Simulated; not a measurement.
Given:

```
CELL_PARAMETERS angstrom
     -0.01447     2.59074     2.59074
      2.59074    -0.01447     2.59074
      2.59074     2.59074    -0.01447
ATOMIC_POSITIONS crystal
  Mg 0.00000 0.00000 0.00000
  S  0.50000 0.50000 0.50000
```

Computed with r2SCAN with spin-orbit coupling, rigid bands (plane waves, PAW). Condition of this run: uniaxial stress along [111] of 1 GPa (compression positive) (the target of the relaxation). Cell: cell and atoms relaxed with r2SCAN, then loaded as said.

Question: What conductivity effective mass (n e² τ/σxx) do dilute holes have at 300 K along the Cartesian x axis?

Answer: 0.98 mₑ, and the same along y and z. The stress makes the holes strongly anisotropic, though: they are much lighter along [111] than across it.

Question: Predict the electron conductivity mass (n e² τ/σ) at 300 K, by direction if it differs.

Answer: 0.37 mₑ along x, y and z; only slightly heavier along [111] than across it.

Question: And the band gap?

Answer: 3.40 eV at this level; semilocal functionals usually fall short of the measured gap.

Rigid bands, one relaxation time for all states, no polarons.
